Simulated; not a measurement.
Worked sum: energy of one form of C over another

Subject: the energy of one form of C over another. The value is E(A) − E(B), in meV per atom.

A: C (Ibam), 6 atoms in the cell; this is a structure built by hand that this text hasn't matched to a measured one.
```
CELL_PARAMETERS angstrom
      0.00000    -2.64895     0.00000
     -3.61260    -1.32448     0.05436
     -0.67610    -1.32448    -3.54918
ATOMIC_POSITIONS crystal
  C  0.34606 0.32985 0.32985
  C  0.65394 0.67015 0.67015
  C  0.00577 0.17015 0.17015
  C  0.99423 0.82985 0.82985
  C  0.00000 0.25000 0.75000
  C  0.00000 0.75000 0.25000
```

B: C (graphite, P6₃/mmc), 4 atoms in the cell. Conventional cell: a = b = 2.4650 Å, c = 6.7419 Å, α = β = 90.00°, γ = 120.00°.

Setting: static, neutral cells (PAW) whose structures rest at the PBE+D3(BJ) level. The program runs with its default PAW set. No phonons were computed, so the higher form may be unstable once its symmetry is let go.

Total energies of the cells in eV, at zero smearing width. They compare only within one column; the weights balance every element.

```tsv
cell	atoms	weight	PBE+D3(BJ)
A: C (Ibam)	6	+1	-1500.23933
B: C (graphite)	4	−3/2	-1004.33912
```

PBE+D3(BJ): (-1500.23933) − 3/2 × (-1004.33912) = 6.269 eV; dividing by 6 atoms gives 1045 meV/atom.

What follows from the PBE+D3(BJ) value: Against the thermal energy at 300 K, k_BT = 25.9 meV, the difference of 1044.9 meV per atom is 40 k_BT. To turn the order at 1000 K, where k_BT = 86.2 meV, the higher one would need 12 k_B per atom more entropy.
